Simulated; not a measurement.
A calculation on CsCl-type AlPd returned lattice constant a 3.037 Å, cohesive energy 4.96 eV/atom.

Q: Which level of theory produced these numbers?
A. PBE-D3(BJ)
B. r²SCAN
C. PBE
D. LDA

A: A, PBE-D3(BJ)

The others give: LDA 3.016 Å, 5.46 eV/atom; r²SCAN 3.052 Å, 4.73 eV/atom; PBE 3.076 Å, 4.44 eV/atom.

Unless a cell is named, each level is at its own relaxed cell (LDA 13.72, PBE 14.55, PBE-D3(BJ) 14.01, r²SCAN 14.21 Å³/atom).

Caveats: the relaxation could not lower the start's symmetry, so the cell can be a saddle point above a distorted one (LDA, r²SCAN, PBE, PBE-D3(BJ)). The program's density-functional and Hartree–Fock values are scalar-relativistic unless marked +SOC, with PAW data made under PBE.
